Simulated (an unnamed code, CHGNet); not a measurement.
For CdAs₂ (I4₁22, No. 98, 6 atoms in the cell; start mp-471), the machine-learned potential CHGNet 0.3.0 (trained on PBE and PBE+U data) gives:

- equilibrium lattice constant a = 8.021 Å
- c axis length = 4.881 Å

Task: What does PBEsol (PAW; the unnamed code) give for the same quantities?

Result: 
- lattice constant a: 7.951 Å (shrinks by 0.9 %)
- lattice parameter c: 4.665 Å (decreases by 4.4 %)

Changes are worked out from the printed values.

Unless a cell is named, each level is at its own relaxed cell (CHGNet 0.3.0 26.17, PBEsol 24.58 Å³/atom).

Caveats: the relaxation could not lower the start's symmetry, so the cell can be a saddle point above a distorted one (CHGNet 0.3.0, PBEsol). The unnamed code's density-functional and Hartree–Fock values are scalar-relativistic unless marked +SOC, with PAW data made under PBE.

A start named mp-… is a Materials Project structure, which need not be a measured phase.
